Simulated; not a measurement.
A computed series for Re: thickness series

Consider Re in the hcp (Mg type) structure (space group P6_3/mmc, No. 194; a = 2.758 Å, c = 4.463 Å). Axes: x lies along a and z along c of the hexagonal cell.

Free-standing slabs (1 atom(s) a layer) normal to the z axis with 15 Å of vacuum; in-plane cell held at bulk.

The values are results of r2SCAN (PAW; 500 eV plane waves; scalar-relativistic without spin-orbit coupling), earlier PAW set, not measurements.

Notes on the quantities. layer's space group: with vacuum; excess energy per area of both faces: slab less bulk energy over the cell's area: twice a surface energy; uncertain by up to 0.2 J/m².

| change | shortest interatomic distance | layer's space group | excess energy per area of both faces | thickness between the outermost nuclei |
|---|---|---|---|---|
| base | 2.741 Å | – | – | – |
| 1 layer | 2.758 Å | P6/mmm (No. 191) | – | – |
| 2 layers | 2.577 Å | P-3m1 (No. 164) | 5.49 J/m² | 2.03 Å |
| 3 layers | [?] | P-6m2 (No. 187) | 6.1 J/m² | 4.32 Å |
| 4 layers | 2.622 Å | P-3m1 (No. 164) | 5.4 J/m² | 6.50 Å |
| 5 layers | 2.649 Å | P-6m2 (No. 187) | 5.7 J/m² | 8.77 Å |
| 6 layers | 2.623 Å | P-3m1 (No. 164) | 5.5 J/m² | 10.97 Å |
| 7 layers | [?] | P-6m2 (No. 187) | 5.7 J/m² | 13.22 Å |

Complete the table.


- 3 layers, shortest interatomic distance: 2.682 Å
- 7 layers, shortest interatomic distance: 2.635 Å

Slab and bulk use different k-meshes, which limits the precision of the excess energy. Stability against distortions was not tested. The final runs are not spin-polarised.
